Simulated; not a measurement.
CsCl-type PdIn was calculated with r²SCAN (plane waves, PAW).

Settings: plane-wave cutoff 600 eV, 20×20×20 k mesh, Fermi–Dirac smearing of a width set by the program, scalar-relativistic PAW data made under PBE.

Cell (relaxed at this level):

Space group Pm-3m (No. 221); a = b = c = 3.267 Å, α = β = γ = 90.00°

| atom | site | symmetry | x | y | z |
|---|---|---|---|---|---|
| In | 1b | m-3m | 0.5000 | 0.5000 | 0.5000 |
| Pd | 1a | m-3m | 0.0000 | 0.0000 | 0.0000 |

**Question.** What does this level give for the polycrystal shear modulus (Hill average), Voigt–Reuss–Hill bulk modulus, elastic constant C44, elastic constant C11 and elastic constant C12?

**Answer.** 
polycrystal shear modulus (Hill average): 33.9 GPa
Voigt–Reuss–Hill bulk modulus: 132 GPa
elastic constant C44: 56.0 GPa
elastic constant C11: 154 GPa
elastic constant C12: 122 GPa

Elastic constants are with the ions relaxed.

Spin–orbit coupling is not included.

Computing time: around 19 core-minutes (rough).
